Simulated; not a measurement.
The parent structure is CdS in the zinc blende structure (space group F-43m, No. 216; a = 5.824 Å).

Levels (PAW): PBEsol (420 eV, no SOC); r2SCAN (500 eV, spin-orbit coupling left out).

Its gap is 1.01 eV with PBEsol and 1.61 eV with r2SCAN.

It is then changed as follows: a fraction x = 0.25 of the S sites is given to Pt, ordered in a cell of 8 atoms (starting symmetry Cm) and fully relaxed.

With PBEsol the gap becomes 0.66 eV.

Task: If the r2SCAN correction stayed the same, what would the r2SCAN gap be, and what does the r2SCAN run give?

Result: A rigid correction of +0.60 eV gives 1.26 eV. The r2SCAN run gives 0.95 eV, so the correction itself changes by -0.31 eV.

Single points use the geometry relaxed with PBEsol. Each cell is one ordered arrangement of few atoms, which overstates ordering effects compared with a random alloy. Spin-orbit coupling, missing from the scalar runs, can matter with Pt. Stability against distortions was not tested. All final runs are without spin polarisation.
